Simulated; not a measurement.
Band offset of SrTiO3/SrHfO3 (001) on KTaO3 by the potential line-up, from a (001) superlattice of 4 unit cells of SrTiO3 and 4 of SrHfO3 (both in the cubic perovskite type), in-plane lattice that of KTaO3; the cell holds Sr8O24Ti4Hf4 (SrHfO3 held in this type, which need not be the stable form; untilted and non-polar, as the cell's symmetry holds it, where a distortion can lie lower). Offsets are the edge of SrHfO3 less that of SrTiO3.

Levels used, each named beside its values: PBE (plane waves to 420 eV, PAW); HSE06 (plane waves to 420 eV, PAW); HSE06 with spin-orbit coupling (plane waves to 420 eV, PAW). Geometries and values that name no level are of the first. Values not marked SOC have no spin–orbit coupling; the runs are not spin-polarised; PBE gaps are too small against experiment. Its k-point mesh 6×6×1, Fermi–Dirac width 0.01 eV. HSE06 ran on meshes of its own (4×4×1, 5×5×5); its edges and gaps are taken over the mesh and over extra points off it, mostly where PBE has its edges.

| quantity (eV) | SrTiO3 | SrHfO3 |
|---|---|---|
| valence edge over the bulk's mean potential (HSE06) | 4.539 | 4.463 |
| conduction edge over the same (HSE06) | 7.699 | 9.745 |

In the superlattice the mean electrostatic potential energy in SrHfO3 lies -0.138 eV against that in SrTiO3 (PBE).

Problem. Work out the offsets and the type of alignment.

Solution. Valence: 4.463 − (4.539) + (-0.138) = -0.214 eV. Conduction: 9.745 − (7.699) + (-0.138) = +1.908 eV. The junction is type I (straddling).
